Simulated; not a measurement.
Starting structure for the (113) surface of germanium, from a spin-polarised start, 1 pair of surface atoms bonded, Cl on both atoms of one pair (paired Ge at depth 0.0 Å) alone (bottom of the slab: built like the top, H on every dangling bond, free).

```yaml
crystal:
  lattice:
    - [8.14587, 0.00000, 0.00000]
    - [2.03647, 6.75420, 0.00000]
    - [0.00000, 0.00000, 30.50000]
  atoms:
    - { symbol: Ge, position: [0.09679, 0.00000, 0.31222] }
    - { symbol: Ge, position: [0.40321, 0.00000, 0.31222] }
    - { symbol: Ge, position: [0.40909, 0.36364, 0.32646] }
    - { symbol: Ge, position: [0.90909, 0.36364, 0.32646] }
    - { symbol: Ge, position: [0.13636, 0.45455, 0.36916] }
    - { symbol: Ge, position: [0.63636, 0.45455, 0.36916] }
    - { symbol: Ge, position: [0.54545, 0.81818, 0.38340] }
    - { symbol: Ge, position: [0.04545, 0.81818, 0.38340] }
    - { symbol: Ge, position: [0.27273, 0.90909, 0.42610] }
    - { symbol: Ge, position: [0.77273, 0.90909, 0.42610] }
    - { symbol: Ge, position: [0.68182, 0.27273, 0.44034] }
    - { symbol: Ge, position: [0.18182, 0.27273, 0.44034] }
    - { symbol: Ge, position: [0.40909, 0.36364, 0.48304] }
    - { symbol: Ge, position: [0.90909, 0.36364, 0.48304] }
    - { symbol: Ge, position: [0.81818, 0.72727, 0.49728] }
    - { symbol: Ge, position: [0.31818, 0.72727, 0.49728] }
    - { symbol: Ge, position: [0.54545, 0.81818, 0.53998] }
    - { symbol: Ge, position: [0.04545, 0.81818, 0.53998] }
    - { symbol: Ge, position: [0.95455, 0.18182, 0.55422] }
    - { symbol: Ge, position: [0.45455, 0.18182, 0.55422] }
    - { symbol: Ge, position: [0.68182, 0.27273, 0.59693] }
    - { symbol: Ge, position: [0.18182, 0.27273, 0.59693] }
    - { symbol: Ge, position: [0.09091, 0.63636, 0.61116] }
    - { symbol: Ge, position: [0.59091, 0.63636, 0.61116] }
    - { symbol: Ge, position: [0.81818, 0.72727, 0.65387] }
    - { symbol: Ge, position: [0.31818, 0.72727, 0.65387] }
    - { symbol: Ge, position: [0.13048, 0.09091, 0.66810] }
    - { symbol: Ge, position: [0.82407, 0.09091, 0.66810] }
    - { symbol: H, position: [0.05757, 0.93942, 0.26469] }
    - { symbol: H, position: [0.47272, 0.93942, 0.26469] }
    - { symbol: H, position: [0.38048, 0.47809, 0.28165] }
    - { symbol: H, position: [0.88048, 0.47809, 0.28165] }
    - { symbol: Cl, position: [0.18595, 0.17656, 0.73531] }
    - { symbol: Cl, position: [0.72577, 0.17656, 0.73531] }
```

Computed with PBE (plane waves to 420 eV, PAW).

Set-up: 34 atoms, 14.4 Å thick at the start with caps and adatoms; mesh 4x4x1; 0.025 eV smearing; dipole correction on; 4 atoms held, the rest relaxed; no symmetry held; spin-polarised from one start with parallel moments (other orders not tried), no spin-orbit, no U. Held atoms (counted from 1): 13, 14, 15, 16.

Q: Which atoms move most when this structure relaxes, how far, and what energy is gained?

A: the energy falls by 0.77 eV. The run ends with a moment of 1.9 μB a cell, a value that depends on the mesh. It is one candidate, not shown to be the stable structure of the face. Moves over a fifth of the largest (Å, atoms counted from 1):

```
atom     Δx     Δy     Δz
----  -----  -----  -----
Cl33   0.18   0.37  -0.44
Cl34  -0.08   0.39  -0.39
H29   -0.14  -0.13   0.29
H30    0.06  -0.14   0.24
Ge27   0.06  -0.08  -0.18
Ge1   -0.04   0.08   0.16
Ge28  -0.02  -0.06  -0.16
Ge2    0.01   0.04   0.14
Ge24   0.02   0.09   0.10
Ge25   0.06   0.00   0.11
H31   -0.07  -0.10   0.03
```

Path of the relaxation:

| step | E − E_final (eV) | largest force component (eV/Å) |
|---|---|---|
| 1 | 0.771 | 0.780 |
| 2 | 0.145 | 0.428 |
| 3 | 0.039 | 0.149 |
| 4 | 0.004 | 0.049 |
| 5 | 0.002 | 0.048 |
| 6 | 0.000 | 0.018 |
